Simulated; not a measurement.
For Ta (model structure, started from the fcc type, Fm-3m, No. 225, 1 atom in the cell), PBEsol (PAW) gives:

| Item | Value |
|---|---|
| equilibrium lattice constant a | 4.176 Å |
| cohesive energy | 8.69 eV/atom |

**Question.** What does r²SCAN+rVV10 (PAW) give for the same quantities?

**Answer.** 
- lattice constant a: 4.196 Å (increases by 0.5 %)
- cohesive energy: 8.09 eV/atom (shrinks by 0.60 eV/atom)

Changes are worked out from the printed values.

Unless a cell is named, each level is at its own relaxed cell (PBEsol 18.21, r²SCAN+rVV10 18.46 Å³/atom).

Levels without +SOC leave out spin–orbit coupling, which shifts energies and cells of such heavy elements.

The program's density-functional and Hartree–Fock values are scalar-relativistic unless marked +SOC, with PAW data made under PBE.

A model structure was made by putting elements into a prototype or built by hand; it is no filed structure, need not be a known phase, and can be a saddle point held by its symmetry.
